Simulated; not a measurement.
Consider Nb in the bcc (W type) structure (space group Im-3m, No. 229; relaxed with 0.1 eV smearing).

```yaml
crystal:
  lattice:
    - [-1.62421, 1.62421, 1.62421]
    - [1.62421, -1.62421, 1.62421]
    - [1.62421, 1.62421, -1.62421]
  atoms:
    - { symbol: Nb, position: [0.00000, 0.00000, 0.00000] }
```

Cartesian axes are those of the cell as printed.

Level of theory: LDA, PAW, cutoff 420 eV, spin-orbit coupling left out.

Before the change:

Shortest interatomic distance: 2.813 Å

Now apply this change: tensor shear ε_xy = +1.43 % (engineering shear γ = 0.0286); the atoms relax in the strained cell.

Q: What happens to the shortest interatomic distance and stress?

A: The shortest interatomic distance decreases by 0.027 Å (2.813 Å → 2.786 Å); the stress (xx, yy, zz, yz, xz, xy; compression positive) amounts to (0.0, 0.0, 0.1, 0.0, 0.0, -0.3) GPa.

Whether these cells are dynamically stable was not tested. The final runs are not spin-polarised.
